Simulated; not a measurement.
Take PbO (space group P4/nmm, No. 129; a = 4.034 Å, c = 4.994 Å; layered, stacked along the Cartesian z axis) as the base.

Structures relaxed with PBE-D3(BJ), no spin-orbit coupling.

Base:

Simulated powder pattern, Cu Kα, λ = 1.54184 Å (kinematic, ideal powder, no thermal factors, no anomalous dispersion; the 8 strongest lines at most, above 2 %, up to 2θ = 90°):

```tsv
2θ (°)	I/Imax (%)	hkl
28.44	100	(101)
31.36	33	(110)
44.94	17	(200)
48.45	27	(112)
54.04	35	(211)
58.86	12	(202)
60.13	12	(103)
78.12	12	(213)
```

After one change:

Simulated powder pattern, Cu Kα, λ = 1.54184 Å (kinematic, ideal powder, no thermal factors, no anomalous dispersion; the 8 strongest lines at most, above 2 %, up to 2θ = 90°):

| 2θ (°) | I/Imax (%) |
|---|---|
| 27.76 | 100 |
| 30.60 | 34 |
| 35.10 | 11 |
| 43.83 | 18 |
| 47.24 | 26 |
| 52.68 | 36 |
| 57.35 | 11 |
| 58.58 | 11 |

### Question
Which of these changes matches the shifts?
(A) isotropic strain +3.00 %
(B) isotropic strain +1.20 %
(C) isotropic strain +1.80 %
(D) isotropic strain +2.40 %

### Answer
D, isotropic strain +2.40 %. Its volume per atom is 21.82 Å³ against 20.32 Å³, and its space group is P4/nmm (No. 129).

Stability against distortions was not tested. The program warned that a D3 coordination switch lies within reach, so dispersion energies are less smooth here.
